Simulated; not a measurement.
Start from BAs in the zinc blende structure (space group F-43m, No. 216; a = 4.7839 Å).

Structures relaxed with r2SCAN, no spin-orbit coupling.

Base:

Simulated powder pattern, Cu Kα, λ = 1.54184 Å (kinematic, ideal powder, no thermal factors, no anomalous dispersion; the 10 strongest lines at most, above 2 %, up to 2θ = 90°):

| 2θ (°) | I/Imax (%) | hkl |
|---|---|---|
| 32.42 | 100 | (111) |
| 37.60 | 40 | (200) |
| 54.23 | 40 | (220) |
| 64.62 | 40 | (311) |
| 67.87 | 9.5 | (222) |
| 80.27 | 6.3 | (400) |
| 89.24 | 17 | (331) |

Perturbation: P replaces 25.0 % of the As, ordered in a cell of 8 atoms (starting symmetry P-4m2) and fully relaxed.

Starting cell:

```
B4As3P
1.0
    0.00000    -2.36223    -2.36223
    0.00000    -2.36223     2.36223
   -9.44892     0.00000     0.00000
P As B
1 3 4
Direct
  0.50000   0.00000   0.62500
  0.00000   0.50000   0.37500
  0.50000   0.00000   0.12500
  0.00000   0.50000   0.87500
  0.00000   0.00000   0.00000
  0.50000   0.50000   0.75000
  0.00000   0.00000   0.50000
  0.50000   0.50000   0.25000
```

After the change:

Simulated powder pattern, Cu Kα, λ = 1.54184 Å (kinematic, ideal powder, no thermal factors, no anomalous dispersion; the 10 strongest lines at most, above 2 %, up to 2θ = 90°):

```csv
2θ (°),d (Å),I/Imax (%),hkl
9.36,9.449,9.5,(001)
28.36,3.147,5.3,(101)
32.86,2.726,100,(102)
38.10,2.362,13,(004)
38.13,2.360,25,(110)
55.00,1.670,27,(114)
55.03,1.669,13,(200)
65.54,1.424,13,(106)
65.59,1.423,26,(212)
68.89,1.363,9.0,(204)
```

The indices refer to each structure's own conventional cell; one index is shown for lines that coincide. The space group is now P-4m2 (No. 115).

These are small ordered cells, not random alloys; other orderings at the same x differ. Stability against distortions was not tested.
